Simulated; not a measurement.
Functionals compared on the (312) surface of beta tin in its 1x1 cell, outermost plane spacing 1.22 Å in the ideal cut, in the program (plane waves, PAW). The structure was relaxed with PBE; the other rows are single points on it. Cutoff 420 eV (500 eV for r2SCAN).

Slab: 18 atoms, 9.8 Å thick at the start (thin: gaps and levels are the slab's own); k 9x4x1, smearing 0.1 eV, dipole-corrected; all atoms relaxed, which moved the outer ones far from the ideal cut and buckled the outer planes, so the work functions are those of a strongly rearranged surface; symmetry of the start imposed; no spin, no spin-orbit, no U. These notes are the PBE run's.

| functional | work function of the top face (eV) | rough cost of the single point |
|---|---|---|
| PBE | 4.12 | – |
| LDA | [?] | roughly 4 core-minutes |
| PBEsol | 4.20 | very roughly 5 core-minutes |
| RPBE | 4.00 | about 4 core-minutes (a rough figure) |
| r2SCAN | 4.25 | very roughly 8 core-minutes |

### Question
Fill in the missing entries.

### Answer

- LDA, work function of the top face (eV): 4.38

The program is a first-principles code.
